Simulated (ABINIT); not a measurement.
A self-consistent single point of CuI (F-43m, 2 atoms in the cell) with ABINIT.

Computed with LDA (PW92), PAW (JTH v2.0 LDA PAW) (plane waves; ABINIT 10.0.3).

The change in words: lattice scaled by 0.97. Reference geometry:
```
CuI
1.0
    0.00000     3.08731     3.08731
    3.08731     0.00000     3.08731
    3.08731     3.08731     0.00000
Cu I
1 1
Direct
  0.00000   0.00000   0.00000
  0.25000   0.25000   0.25000
```

Reference input (self-consistent single point, DFT, LDA (PW92), plane waves, PAW (JTH v2.0 LDA PAW)): pseudos = [Cu.LDA_PW-JTH.xml, I.LDA_PW-JTH.xml]; ecut = 60 Ry; pawecutdg = 120 Ry; pawxcdev = 0; ixc = 7; occopt = 3; tsmear = 0.00073499 Ha; ngkpt = 6 6 6; nshiftk = 1; shiftk = 0 0 0; potentials = JTH v2.0 LDA PAW; nband = 18. This run's input differs from it in these lines:

```diff
@@ -3,7 +3,7 @@
 pseudos "Cu.LDA_PW-JTH.xml, I.LDA_PW-JTH.xml"
-acell 4.3661227443 4.3661227443 4.3661227443 Angstrom
+acell 4.2351396984 4.2351396984 4.2351396984 Angstrom
 rprim
-        -0.0000000000    0.7071067812    0.7071067812
-         0.7071067812   -0.0000000000    0.7071067812
-         0.7071067812    0.7071067812   -0.0000000000
+         0.0000000000    0.7071067812    0.7071067812
+         0.7071067812    0.0000000000    0.7071067812
+         0.7071067812    0.7071067812    0.0000000000
 natom 2
```

The program printed (abridged):

```
--- !BeginCycle
solver: {iscf: 17, nstep: 50, nline: 4, wfoptalg: 10, }
tolerances: {tolvrs: 1.00E-11, }
...

     iter   Etot(hartree)      deltaE(h)  residm     nres2
 ETOT  1  -205.91727146364    -2.059E+02 4.546E+01 1.950E+01
 ETOT  2  -210.04705017080    -4.130E+00 1.065E-01 1.356E+02
 ETOT  3  -209.91922349190     1.278E-01 4.460E-02 7.587E+00
 ETOT  4  -209.90320434417     1.602E-02 1.974E-02 3.521E+00
 ETOT  5  -209.89420036799     9.004E-03 8.087E-04 1.001E+00
   [... 9 lines left out ...]
 ETOT 15  -209.89128159541     4.235E-12 2.466E-07 3.221E-10
 ETOT 16  -209.89128159541     3.723E-12 2.131E-07 6.101E-11
 ETOT 17  -209.89128159541    -2.899E-12 5.902E-08 1.938E-11
 ETOT 18  -209.89128159541     1.023E-12 5.137E-08 2.724E-12
 At SCF step   18       nres2   =  2.72E-12 < tolvrs=  1.00E-11 =>converged.

 Cartesian components of stress tensor (hartree/bohr^3)
  sigma(1 1)=  9.16834716E-05  sigma(3 2)=  0.00000000E+00
  sigma(2 2)=  9.16834716E-05  sigma(3 1)=  0.00000000E+00
  sigma(3 3)=  9.16834716E-05  sigma(2 1)=  0.00000000E+00

 ----iterations are completed or convergence reached----

 reduced coordinates (array xred) for    2 atoms
       0.000000000000      0.000000000000      0.000000000000
       0.250000000000      0.250000000000      0.250000000000
 cartesian forces (eV/Angstrom) at end:
    1     -0.00000000000000    -0.00000000000000    -0.00000000000000
    2     -0.00000000000000    -0.00000000000000    -0.00000000000000
 frms,max,avg= 0.0000000E+00 0.0000000E+00   0.000E+00  0.000E+00  0.000E+00 e/A
   [... lines left out ...]
 Fermi (or HOMO) energy (hartree) =  -0.03201   Average Vxc (hartree)=  -0.34310
 Fermi (or HOMO) energy (eV) =  -0.87115   Average Vxc (eV)=  -9.33615
   [... lines left out ...]
'-kT*entropy'       : -3.67424767654581E-15
total_energy        : -2.09891281715878E+02
total_energy_eV     : -5.71143223563815E+03
...

-Cartesian components of stress tensor (GPa)         [Pressure= -2.6974E+00 GPa]
- sigma(1 1)=  2.69742041E+00  sigma(3 2)=  0.00000000E+00
- sigma(2 2)=  2.69742041E+00  sigma(3 1)=  0.00000000E+00
- sigma(3 3)=  2.69742041E+00  sigma(2 1)=  0.00000000E+00

 Calculation completed.
```

The run converged in 18 iterations. Against the reference run the free energy drops by 67.5 meV/atom, the pressure goes from -5.67 to -2.70 GPa and the gap on the mesh goes from 0.802 to 1.026 eV.

The starting cell has typed, rounded lattice constants, without a prior relaxation at this level. Its lattice was rescaled by a random factor within 2.5 % of one. For this run, on top of that: lattice scaled by 0.97. Spin-orbit coupling is off.

Cost on one core of a shared machine: roughly 40 s.
